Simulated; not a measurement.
## LaBi, pressure series

The parent structure is LaBi in the rock salt structure (space group Fm-3m, No. 225; a = 6.662 Å).

Cell and atoms are relaxed at each pressure.

Level of theory: r2SCAN, PAW, cutoff 500 eV, no spin-orbit coupling.

Notes on the quantities. enthalpy: H = E + PV relative to the base's energy.

| change | enthalpy | shortest interatomic distance | density |
|---|---|---|---|
| base | – | 3.331 Å | 7.81 g/cm³ |
| pressure −2 GPa | -0.47 eV/atom | 3.380 Å | 7.48 g/cm³ |
| pressure −1 GPa | -0.23 eV/atom | 3.354 Å | 7.65 g/cm³ |
| pressure 1.8 GPa | +0.41 eV/atom | 3.294 Å | 8.08 g/cm³ |
| pressure 4.2 GPa | +0.93 eV/atom | 3.253 Å | 8.39 g/cm³ |
| pressure 9 GPa | +1.93 eV/atom | 3.185 Å | 8.94 g/cm³ |
| pressure 18 GPa | +3.66 eV/atom | 3.092 Å | 9.77 g/cm³ |
| pressure 30 GPa | +5.78 eV/atom | 3.002 Å | 10.67 g/cm³ |
| pressure 45 GPa | +8.20 eV/atom | 2.920 Å | 11.61 g/cm³ |
| pressure 60 GPa | +10.46 eV/atom | 2.856 Å | 12.40 g/cm³ |

Load acts through the strain it causes; cell and atoms are relaxed under it. Whether these cells are dynamically stable was not tested. Competing high-pressure phases were not computed.
